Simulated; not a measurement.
Start from GaP in the zinc blende structure (space group F-43m, No. 216; a = 5.438 Å).

The change: every Ga is replaced by Al; the structure is relaxed again.

Levels (PAW): PBEsol (420 eV, without spin-orbit coupling); r2SCAN (500 eV, no SOC); HSE06 (420 eV, no spin-orbit coupling).

At the geometry relaxed with PBEsol, these levels gave the following band gaps, in shuffled order: (a) 2.28 eV, (b) 1.92 eV, (c) 1.45 eV.

Task: Match each gap to its level.

Result: (a) HSE06; (b) r2SCAN; (c) PBEsol.

Single points use the geometry relaxed with PBEsol. HSE06 was sampled on its mesh, a few special points and the semilocal edge points, so its gap is an upper bound. Stability against distortions was not tested.
